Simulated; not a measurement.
Start from HgSe in the zinc blende structure (space group F-43m, No. 216; a = 6.2600 Å). Axes: x, y, z lie along the cube axes.

The values are results of DFT with PBE, PAW potentials and a 420 eV plane-wave cutoff, no spin-orbit coupling, not measurements.

Now apply this change: a free-standing slab of 4 layers (8 atoms, 2 a layer) is cut normal to [110], with 15 Å of vacuum and the in-plane cell held at bulk.

Question: Estimate the effect on the excess energy per area of both faces.

Answer: The excess energy per area of both faces (slab less bulk energy over the cell's area: twice a surface energy) comes out as 0.23 J/m² (uncertain by up to 0.05 J/m²).

Question: What happens to the gap character?

Answer: The gap character is direct at Γ.

The excess energy carries the mismatch between the slab's and the bulk's meshes. Spin-orbit coupling, missing from the scalar runs, can matter with Hg. Stability against distortions was not tested. The final runs are not spin-polarised. Labels are those of the standard path for the cell's own space group.
